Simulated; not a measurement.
System: cubic perovskite RbCaF₃ (cubic form, which distorts at low temperature). Method: BLYP (plane waves, PAW).

Run with plane-wave cutoff 520 eV, 8×8×8 k mesh, Fermi–Dirac smearing 0.01 eV, scalar-relativistic PAW data made under PBE.

Pressure at four volumes; x = ln(V/18.830 Å³). One pressure is withheld.

| V (Å³/atom) | x | P (GPa) |
|---|---|---|
| 17.700 | -0.0619 | ? |
| 18.076 | -0.0409 | 2.04 |
| 18.830 | 0.0000 | 0.00 |
| 19.959 | 0.0582 | -2.32 |

Q: Pass a parabola P(x) through the three rows shown, estimate the bulk modulus and its pressure derivative near zero pressure, and predict the withheld pressure.

A: Slopes between the rows: (0.00 − (2.04))/(0.0000 − (-0.0409)) = -49.88 and (-2.32 − (0.00))/(0.0582 − (0.0000)) = -39.86 GPa. Their difference over the span 0.0991 is c = 10.02/0.0991 = 101.1 GPa, so P(x) = 2.04 + (-49.88)(x − (-0.0409)) + 101.1 (x − (-0.0409))(x − (0.0000)). At the middle row B = −dP/dx = −[-49.88 + 101.1 × 0.0409] = 45.7 GPa, and B′ = dB/dP = 2c/B = 4.4. At x = -0.0619 the parabola gives 3.22 GPa; the run gives 3.25 GPa. The Birch–Murnaghan fit to the energies at all volumes has B0 = 45.5 GPa and B′ = 4.6.

Note: the relaxation could not lower the start's symmetry, so the cell can be a saddle point above a distorted one; the volume lies 7 % above that of the published cell.
